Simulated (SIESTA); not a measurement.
# Short convergence ladders for GaP (R3m, 2 atoms in the cell)

```
GaP
1.0
    0.00000     2.73318     2.73318
    2.73318     0.00000     2.73318
    2.73318     2.73318     0.00000
Ga P
1 1
Direct
  0.00528   0.00528   0.00528
  0.25000   0.25000   0.25000
```

Base method: SIESTA 5.4.2 with GGA PBE, numerical atomic orbitals DZP, PseudoDojo PBE standard norm-conserving potentials (rewritten from UPF to PSML).

Base settings: XC.functional = GGA; XC.authors = PBE; potentials = PseudoDojo PBE standard; PAO.BasisSize = DZP; PAO.EnergyShift = 0.01 Ry; MeshCutoff = 350 Ry; kgrid.MonkhorstPack = 3 3 3; OccupationFunction = FD; ElectronicTemperature = 232.09 K; MaxSCFIterations = 150.

**The cutoff for other potential files**

Level: DFT, GGA PBE, numerical atomic orbitals DZP, PseudoDojo PBE stringent norm-conserving potentials (rewritten from UPF to PSML).

In this ladder: pseudopotentials = PseudoDojo PBE stringent.

The k-point mesh stays at the base's, so the ladder's end is converged at best in this setting alone.

Only quantities that move along the ladder and can be compared are tabulated; the gap is left out on so coarse a k-point mesh.

| MeshCutoff | free energy less the last step's (meV/atom) | pressure (GPa) | largest difference of a force vector from the last step's (eV/Å) |
|---|---|---|---|
| 158 Ry (160 Ry used) | -139.99 | 3.90 | 0.027 |
| 350 Ry (360 Ry used) | -6.18 | 1.78 | 0.014 |
| 420 Ry (444 Ry used) | -1.75 | 1.68 | 0.002 |
| 525 Ry (639 Ry used) | -0.07 | 1.67 | 0.004 |
| 700 Ry (809 Ry used) | 0.00 | 1.62 | 0.000 |

Coarsest MeshCutoff that holds the forces within 0.02 eV/Å of the last step, with all finer ones: 350 Ry (360 Ry used); the step before is off by 0.027 eV/Å.

Coarsest MeshCutoff that holds the free energy within 5 meV/atom of the last step, with all finer ones: 420 Ry (444 Ry used); the step before is off by 6.2 meV/atom.

Coarsest MeshCutoff that holds the pressure within 0.2 GPa of the last step, with all finer ones: 350 Ry (360 Ry used); the step before is off by 2.3 GPa.

**The setting basis size**

Level: DFT, GGA PBE, numerical atomic orbitals TZP, PseudoDojo PBE standard norm-conserving potentials (rewritten from UPF to PSML).

Moved along: PAO.BasisSize.

The second cell is the first with its lattice scaled by 0.98.

The mesh stays at the base's, so the ladder's end is converged at best in this setting alone.

The sets are ordered by size and need not be nested.

Only quantities that move along the ladder and can be compared are tabulated; the gap is left out on so coarse a mesh.

| basis (functions) | energy of the compressed cell less the first (meV/atom) | pressure (GPa) | largest difference of a force vector from the last step's (eV/Å) |
|---|---|---|---|
| SZ (13) | 100.47 | 10.06 | 0.170 |
| DZ (21) | 59.18 | 4.69 | 0.012 |
| SZP (23) | 68.85 | 6.14 | 0.085 |
| DZP (31) | 44.14 | 2.78 | 0.007 |
| TZP (39) | 42.10 | 2.58 | 0.000 |

Coarsest basis (functions) that holds the energy of the compressed cell less the first within 1 meV/atom: not settled: the last two steps still differ by 2.0 meV/atom, over half the tolerance, so the ladder does not show it.

Coarsest basis (functions) that holds the pressure within 0.5 GPa of the last step, with all finer ones: DZP (31); the step before is off by 3.6 GPa.

Coarsest basis (functions) that holds the forces within 0.02 eV/Å of the last step, with all finer ones: DZP (31); the step before is off by 0.085 eV/Å.

On the base run: the starting cell has typed, rounded lattice constants, without a prior relaxation at this level. Its lattice was rescaled by up to half a per cent. One atom was moved a little off its site on purpose. Values carry the incompleteness of an atom-centred basis.

Left out of this page: 1 run of the series failed or unconverged; 2 runs of the series unsound by tests on forces, stress, charge or solver warnings; 1 run of the series outside the window shown, repeating another row's setting, or not comparable.
